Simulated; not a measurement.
Substrate model: wurtzite AlN(10-10), 3x2 cell, 3 double layers, lowest double layer fixed; cell 9.3 x 10.0 Å; about 6 Å thick over the host's atoms, 24 atoms held. Level of theory: PBE-D3(BJ) (plane waves to 420 eV, PAW). Sampling: 1x1x1 k points. The slab states were run without spin polarisation. A thicker slab, a larger cell or a denser mesh can move such energies by a tenth of an eV or more. No zero-point or entropy terms are included. Each state was relaxed from one prepared geometry.

One CO2 a cell is brought to wurtzite AlN(10-10). Relaxed result near the molecule:

```csv
atom,x (Å),y (Å),z (Å)
Al(14),1.438,7.475,6.261
N(15),1.542,9.328,6.347
Al(25),3.114,9.856,7.265
N(36),3.114,6.937,6.933
Al(37),3.114,5.059,7.256
Al(38),4.790,7.475,6.261
N(39),4.686,9.328,6.347
C(a0),3.114,7.188,8.298
O(a1),3.114,6.075,8.978
O(a2),3.114,8.396,8.727
```

Q: What is the adsorption energy against the free CO2 and the slab before, and how much of it is dispersion?

A: -2.42 eV (negative: bound); the D3 term gives -0.32 eV of it. Bonds to the surface: Al(25)-O(a2) 2.07 Å, N(36)-C(a0) 1.39 Å, Al(37)-O(a1) 2.00 Å. Al(37)-C(a0), at 2.37 Å, is a short contact rather than a bond.
